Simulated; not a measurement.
## A self-consistent single point of CaMgNi₄ (R3m, 6 atoms in the cell) with the unnamed code

Computed with LDA (PW92), default PAW files made with PBE (plane waves; the unnamed code).

Input:

Unnamed-code input:
```yaml
# CaMgNi4
crystal:
  lattice:
    - [0.00000000, 3.48248100, 3.48248100]
    - [3.48248100, 0.00000000, 3.48248100]
    - [3.48248100, 3.48248100, 0.00000000]
  atoms:
    - { symbol: Ca, position: [0.50414500, 0.50414500, 0.50414500] }
    - { symbol: Mg, position: [0.75000000, 0.75000000, 0.75000000] }
    - { symbol: Ni, position: [0.12406000, 0.12406000, 0.12406000], spin: 2.0 }
    - { symbol: Ni, position: [0.62782000, 0.12406000, 0.12406000], spin: 2.0 }
    - { symbol: Ni, position: [0.12406000, 0.12406000, 0.62782000], spin: 2.0 }
    - { symbol: Ni, position: [0.12406000, 0.62782000, 0.12406000], spin: 2.0 }
basis:
  ecutwfc: 420.0
kpoints:
  mp_grid: { grid: [4, 4, 4] }
hamiltonian:
  xc: lda
  pseudopotentials: { kind: paw }
magnetization:
  spin_polarized: true
scf:
  occupations: { method: fermi_dirac, width: 0.1 }
output:
  forces: true
  eigenvalues: true
  stress: true
```

Output (repeated stretches shortened):

```
WARN dft: RAYON_NUM_THREADS=1 ignored (pool sized by the plan → 1); use --threads N
Pseudopotentials: kind: paw
Pseudopotential: Ca, paw, valence charge 10
Pseudopotential: Mg, paw, valence charge 10
Pseudopotential: Ni, paw, valence charge 18
Crystal: 6 atoms, lattice volume = 84.469 Å³
Basis set: ecut = 420 eV, 1639 PW (Γ)
Bands: 60, of which v1, the nominal top of the filled ones, is band 46 counted from 1 (45 counted from 0)
Symmetry: 6 space group operations
Space group: R3m (ITA 160), of the structure as read, at distance tolerance 4.4e-5 Å
Magnetic group: BNS 160.65 (UNI 1295), of the structure as read, at distance tolerance 4.4e-5 Å
k-points: 13 of 64 (time reversal used)
PAW frozen core: Ca, regenerated for the run's functional, and the local potential with it
PAW frozen core: Mg, regenerated for the run's functional, and the local potential with it
PAW frozen core: Ni, regenerated for the run's functional, and the local potential with it
Initial density: superposition of atomic densities (chi_scale 0.1, normalization cell, long waves kept (reshape's long-wave potential 0.00 eV rms))
Starting moments: Σ|m| = 8 μB on 4 of 6 sites
Initial wavefunctions: pseudopotential atomic-orbital guess
Eigensolver: davidson
Functional: x = slater, c = lda
SCF iter   1: F=—  HF=-26770.686004 eV  |F-HF|=—  |Δ(HF+E_count)|=         —  Δρ=2.07e-1 (↑2.07e-1 ↓7.83e-2)  dr2=1.35e1  dr2_m=1.48e1  M=2.054 μB ∫|m|=2.552 μB  β_m=0.30  ethr=3.10e-3  ⟨swp⟩=8.3  Hψ=6863  notcnv=0  defer=10
Mixer restart at iter 1: flushing history
all-band conjugate gradients solve this SCF's bands
preconditioner: auto → Kerker (q_TF=auto, 2.767 Å⁻¹)
spin=Collinear: Kerker preconditioning applied to the charge; magnetization (m = ρ↑ − ρ↓) channel mixes plain (no charge-response kernel on spin).
SCF iter   2: F=—  HF=-26765.630827 eV  |F-HF|=—  |Δ(HF+E_count)|=    5.06e0  Δρ=1.27e-1 (↑9.70e-2 ↓1.27e-1)  dr2=1.71e0  dr2_m=9.57e0  M=1.581 μB ∫|m|=1.987 μB  β_m=0.48  ethr=3.10e-3  ⟨swp⟩=3.0  Hψ=2986  notcnv=0  defer=78
   [... lines left out ...]
SCF iter  13: F=—  HF=-26769.120821 eV  |F-HF|=—  |Δ(HF+E_count)|=   4.02e-7  Δρ=1.41e-5 (↑1.30e-5 ↓1.41e-5)  dr2=4.35e-7  dr2_m=6.06e-10  M=-0.000 μB ∫|m|=0.000 μB  β_m=0.65  ethr=4.75e-9  ⟨swp⟩=2.0  Hψ=2075  notcnv=0  defer=140
SCF iter  14: F=—  HF=-26769.120821 eV  |F-HF|=—  |Δ(HF+E_count)|=   4.82e-9  Δρ=5.17e-6 (↑5.12e-6 ↓5.17e-6)  dr2=6.17e-8  dr2_m=1.21e-10  M=-0.000 μB ∫|m|=0.000 μB  β_m=0.82  ethr=4.73e-10  ⟨swp⟩=2.0  Hψ=2013  notcnv=0  defer=140
SCF iter  15: F=—  HF=-26769.120821 eV  |F-HF|=—  |Δ(HF+E_count)|=   8.03e-9  Δρ=2.26e-6 (↑2.17e-6 ↓2.26e-6)  dr2=1.47e-8  dr2_m=3.36e-11  M=-0.000 μB ∫|m|=0.000 μB  β_m=0.77  ethr=6.71e-11  ⟨swp⟩=2.1  Hψ=2060  notcnv=0  defer=140
SCF iter  16: F=-26769.120821 eV  HF=-26769.120821 eV  |F-HF|=7.13e-9  |Δ(HF+E_count)|=   1.23e-9  Δρ=1.79e-6 (↑1.79e-6 ↓1.77e-6)  dr2=8.02e-9  dr2_m=1.93e-12  M=-0.000 μB ∫|m|=0.000 μB  ethr=1.60e-11  ⟨swp⟩=8.3  Hψ=6260  notcnv=0
SCF 1 converged in 16 iterations: F = -26769.120821 eV  dr2 = 8.02e-9
WARN: the starting moments were not kept: the SCF closed with an absolute magnetisation of 6.0e-6 μB, where they sum to 8 μB in size (4 sites) …
SCF converged after 16 iterations
Magnetization: -0.0000 μB (46.0000 up, 46.0000 down)
Absolute magnetization: 0.0000 μB (∫|ρ↑−ρ↓|, with the PAW one-centre terms)
Spin contamination: 0.0000 ħ² per cell (⟨S²⟩ above its minimum at these occupations)
Per-site moments (μB) at R_I (Å): [(1.8331871427443576e-7, 1.1812648325005057), (6.43613176557663e-8, 1.1902969224289315), (-1.2743005929537007e-6, 1.0081368149557242), (-1.260090535177152e-6, 1.0081368149557242), (-1.2600905350696135e-6, [...]
Free energy (F): -26769.120821 eV
Harris-Foulkes:  -26769.120821 eV  (|F-HF|=7.13e-9)
Internal energy: -26768.928930 eV  (E = F + TS)
E sigma→0 (E₀):  -26769.024875 eV
Entropy (-TS):   -0.191891 eV (-31.982 meV/atom)
Fermi energy:    12.935890 eV
--- Per-component energies (eV) ---
  E_band       = -1818.934369
  E_kinetic    = 1495.187953
  E_local      = -18940.893121  (includes V_loc(G=0)·N_el)
  E_nonlocal   = 2721.290020
  E_hartree    = 7879.520830
  E_xc         = -503.545943
  E_vxc        = -646.991767  (∫ρ·V_xc dr)
  E_paw        = -7344.863301  (= ΣΔE_a)
  E_vpaw       = -2206.568320  (= ΣTr[D̂ρ^β])
  E_aug_tail   = 0.001756  (compensation charges beyond the density's cutoff)
  E_ewald      = -12077.797250
  E_core_change = 2.170127  (= ΣΔE_core)
  E_smearing   = -0.191891  (= −TS)
  E_closure    = 0.000000  (closes the sum)
   [... lines left out ...]
  max |Σ_I F_I| component: 3.82e-6 eV/Å
--- Stress (GPa, compression-positive) ---
       -7.685813       0.118806       0.118806
        0.118806      -7.685813       0.118806
        0.118806       0.118806      -7.685813
  P = ⅓ Tr σ = -7.6858 GPa (-76.858 kbar)
  The stress holds the Pulay correction. Without it, at fixed plane waves, as pw.x and ABINIT print it: P = -7.7431 GPa
--- Band table (eV; the first three rows and the last of 26) ---
  k-point 0 ↑: bands = ["-89.0251", "-88.9991", "-88.9991", "-88.9944", "-61.6438", "-50.0912", "-49.9294", "-49.9294", "-49.9279", "-49.8027", "-49.8027", "-49.7703", "-49.7703", "-49.7693", "-49.7348", "-49.7257", "-49.7257", "-29.0775", [...]
  k-point 1 ↑: bands = ["-89.0222", "-89.0017", "-88.9991", "-88.9946", "-61.6438", "-50.0724", "-49.9379", "-49.9247", "-49.9236", "-49.7991", "-49.7976", "-49.7802", "-49.7718", "-49.7697", "-49.7427", "-49.7341", "-49.7261", "-29.0775", [...]
  k-point 2 ↑: bands = ["-89.0180", "-89.0058", "-88.9991", "-88.9947", "-61.6438", "-50.0484", "-49.9517", "-49.9200", "-49.9192", "-49.7966", "-49.7873", "-49.7872", "-49.7776", "-49.7703", "-49.7520", "-49.7444", "-49.7263", "-29.0776", [...]
  k-point 12 ↓: bands = ["-89.0196", "-88.9999", "-88.9991", "-88.9991", "-61.6438", "-50.0484", "-49.9509", "-49.9207", "-49.9207", "-49.7945", "-49.7945", "-49.7901", "-49.7655", "-49.7655", "-49.7477", "-49.7477", "-49.7348", "-29.0779", [...]
```

The run converged in 16 iterations.

The starting cell comes from a database of computed structures (which also holds hypothetical and non-ambient phases and stackings), without a prior relaxation at this level. Its lattice was rescaled by up to half a per cent. One atom was moved a little off its site on purpose. The starting moments vanished: the run ended non-magnetic, which need not be the lowest state. The program warned that a starting moment was not kept. With a pressure of about -8 GPa the cell is away from its equilibrium volume at this level. The unnamed code's pressure includes its estimate of the finite-basis (Pulay) stress.
